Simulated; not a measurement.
Results of PBEsol+SOC (plane waves, PAW) for AgI (Fm-3m, No. 225, 2 atoms in the cell; start mp-22919; a measured phase of this formula has another space group).

Settings: plane-wave cutoff 520 eV, 10×10×10 k mesh, Fermi–Dirac smearing 0.01 eV, PAW data made under PBE.

Cell (relaxed with PBEsol):

```
CELL_PARAMETERS angstrom
      0.00000     2.99262     2.99262
      2.99262     0.00000     2.99262
      2.99262     2.99262     0.00000
ATOMIC_POSITIONS crystal
  Ag 0.00000 0.00000 0.00000
  I  0.50000 0.50000 0.50000
```

### Question
Estimate the band gap and smallest direct gap on the k points sampled that the calculation returns.

### Answer

- band gap = 0.14 eV (indirect)
- smallest direct gap on the k points sampled = 2.11 eV

Cost on a shared machine: roughly 50 core-seconds.

A start named mp-… is a Materials Project structure, which need not be a measured phase.
